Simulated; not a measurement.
zinc blende GaN, (110) cell, strained to BAs (GaN held in this type, which need not be the stable form; held in plane at the lattice of BAs): strain +5.74 and +5.72 % in plane, -2.29 % along the normal after relaxing.

```yaml
crystal:
  lattice:
    - [3.40104, 0.00000, 0.00000]
    - [0.00000, 4.80885, 0.00000]
    - [0.00000, 0.00000, 3.14275]
  atoms:
    - { symbol: Ga, position: [0.00000, 0.00303, 0.00000] }
    - { symbol: N, position: [0.50000, 0.24697, 0.00000] }
    - { symbol: Ga, position: [0.50000, 0.50303, 0.50000] }
    - { symbol: N, position: [0.00000, 0.74697, 0.50000] }
```

Values marked by level come from PBE (plane waves to 420 eV, PAW); PBE with spin-orbit coupling (plane waves to 420 eV, PAW); HSE06 (plane waves to 420 eV, PAW). Geometries and values that name no level are of the first. Values not marked SOC have no spin–orbit coupling; PBE gaps are too small against experiment. Its k-point mesh 9×7×10, Fermi–Dirac width 0.01 eV. HSE06 ran on meshes of its own (6×4×7); its edges and gaps are taken over the mesh and over extra points off it, mostly where PBE has its edges.

All levels ran on one geometry.

```csv
level,mesh,gap (eV),valence edge over the mean potential (eV),conduction edge (eV)
PBE,9×7×10,0.59,3.58,4.17
HSE06,6×4×7,?,?,?
PBE+SOC,9×7×10,0.59,3.58,4.17
```

Task: What belongs in the gaps?

Result: 
- HSE06, gap (eV): 1.71
- HSE06, valence edge over the mean potential (eV): 2.79
- HSE06, conduction edge (eV): 4.51
